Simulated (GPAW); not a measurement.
## σyy against uniaxial strain in fcc Ir (space group 225): C12 (GPAW, PBE)

```yaml
crystal:
  lattice:
    - [0.00000, 1.93347, 1.93347]
    - [1.90447, 0.00000, 1.93347]
    - [1.90447, 1.93347, 0.00000]
  atoms:
    - { symbol: Ir, position: [0.00000, 0.00000, 0.00000] }
```

Computed with PBE, GPAW PAW datasets PBE (gpaw-data 1.0.1) (plane waves; GPAW). Settings: mode = pw; ecut = 585 eV; xc = PBE; kpts = 38 38 38; mesh shift (steps) = 0 0 0; occupations.name = fermi-dirac; occupations.width = 0.05 eV; nbands = -7; convergence.density = 1e-06 e/electron; convergence.energy = 1e-06 eV/electron; symmetry.symmorphic = false; symmetry.tolerance = 0.0005; maxiter = 120. The cell above is the first row's. The rows stretch one cube axis (x) by the strain ε and hold the other two. Stress is positive in tension. In all rows the k mesh is held.

| ε (%) | σyy (GPa) |
|---|---|
| -1.5 | -3.50 |
| -1.0 | -2.22 |
| -0.5 | -1.00 |
| 0.0 | 0.17 |
| 0.5 | 1.29 |
| 1.0 | 2.36 |
| 1.5 | ? |

Taking a parabola for σyy over the 6 complete rows: Least squares gives σyy = 0.171 + 2.2911·ε - 0.1036·ε². Residuals (row less fit): -0.001, 0.004, 0.000, -0.001, -0.001, 0.002; standard error 0.003 (degrees of freedom: 3). The slope at ε = 0, 2.2911 GPa per cent, gives C12 ≈ 100 × 2.2911 = 229 GPa, for the static lattice.

### Question
Predict the withheld σyy at ε = 1.5 from the fit, and compare with the calculation.

### Answer
σyy = 0.171 + 2.2911 × 1.5 - 0.1036 × 1.5² = 3.375 GPa. The calculation gives 3.40 GPa, 0.025 GPa above the prediction (0.4 % of the range of σyy in the table). The row lies outside the fitted rows, so this is an extrapolation. From the scatter of the fitted rows alone, a prediction at this place has a standard error of 0.005 GPa, so the miss is 4.8 times that.

Carrying the step between the two nearest rows on in a straight line would have given 3.43, off by 0.03; series whose last step already gives the withheld value aren't shown. The reference cell has the volume at which an earlier scan in this program and functional put its minimum by a fit. The unstrained cell stands at a pressure of -0.17 GPa, and the constants belong to that pressure. Spin polarisation is off. Spin-orbit coupling is off. Without a gap such slopes are sensitive to mesh and smearing. 1 of the planned runs didn't end soundly and are left out. Cutoffs and mesh are single choices, not tested for convergence of this quantity. Series with a scatter that would blur these digits, or in which a gap closes, are not shown. Strain series were run only where this level's volume lies within 10 % of a first guess from the measured size.

Terms beyond the fitted order, or numerical noise in single rows, can give a miss of this size; the table doesn't tell which.
